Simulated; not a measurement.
## A computed series for CdGa2Se4: response to strain

The parent structure is CdGa$_{2}$Se$_{4}$ (space group I-4, No. 82; a = 5.7263 Å, c = 10.7810 Å). Axes: x, y, z lie along a, b, c of the conventional cell.

Strains are applied to the cell and any free atomic positions relax; under biaxial strain the out-of-plane vector relaxes too.

Method: plane-wave PAW DFT at the PBEsol level (unnamed code 420 eV), without spin-orbit coupling.

| biaxial strain, plane normal [001], relaxed out of plane (%) | out-of-plane strain (%) |
|---|---|
| 0 | 0.00 |
| 0.75 | -0.86 |
| 1.5 | ? |
| 2.25 | -2.65 |
| 3 | -3.57 |

**Question.** Fit ε⊥ = −νε + γε² (strains in %) to the rows shown and predict the withheld row.

**Answer.** Least squares on the printed values gives ν = 1.14 (the biaxial Poisson response) and γ = -0.018 (largest residual 0.00 %); this predicts -1.74 %, and the run gives -1.74 %, in agreement.

No phonon test of stability was made.
